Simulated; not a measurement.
Start of a relaxation of MoSSe on MoSSe on MoSSe on MoSSe (MoSSe trigonal-prismatic (1H); facing atoms over hollows or bridges):

```xyz
12
Lattice="3.2171 0.0000 0.0000 -1.6086 2.7861 0.0000 0.0000 0.0000 40.3000" Properties=species:S:1:pos:R:3 pbc="T T T"
S      1.6086     0.9287     9.0000
Mo     0.0000     1.8574    10.5300
Se     1.6086     0.9287    12.2500
S      0.0000     0.0000    15.3500
Mo     1.6086     0.9287    16.8800
Se     0.0000     0.0000    18.6000
S      0.0000     1.8574    21.7000
Mo    -1.6086     2.7861    23.2300
Se     0.0000     1.8574    24.9500
S      1.6086     0.9287    28.0500
Mo     0.0000     1.8574    29.5800
Se     1.6086     0.9287    31.3000
```

These are PBE+D3(BJ) (plane waves to 420 eV, PAW) values and carry that method's errors. Scalar-relativistic, without spin–orbit coupling; the runs are not spin-polarised. Its k-point mesh 12×12×1, Fermi–Dirac width 0.01 eV. A dipole correction is on.

Held fixed: the whole cell; free forces relaxed under 0.012 eV/Å.

Q: What does it relax into, and how much energy is released?

A: The energy falls by 0.020 eV, and the end has space group P3m1, which the start had and the run cannot lower; the largest move of an atom within the cell is 0.247 Å (Mo2).

```xyz
12
Lattice="3.2171 0.0000 0.0000 -1.6086 2.7861 0.0000 0.0000 0.0000 40.3000" Properties=species:S:1:pos:R:3 pbc="T T T"
S      1.6086     0.9287     9.2438
Mo     0.0000     1.8574    10.7771
Se     1.6086     0.9287    12.4817
S      0.0000     0.0000    15.4310
Mo     1.6086     0.9287    16.9605
Se     0.0000     0.0000    18.6658
S      0.0000     1.8574    21.6217
Mo    -1.6086     2.7861    23.1519
Se     0.0000     1.8574    24.8573
S      1.6086     0.9287    27.8197
Mo     0.0000     1.8574    29.3501
Se     1.6086     0.9287    31.0595
```
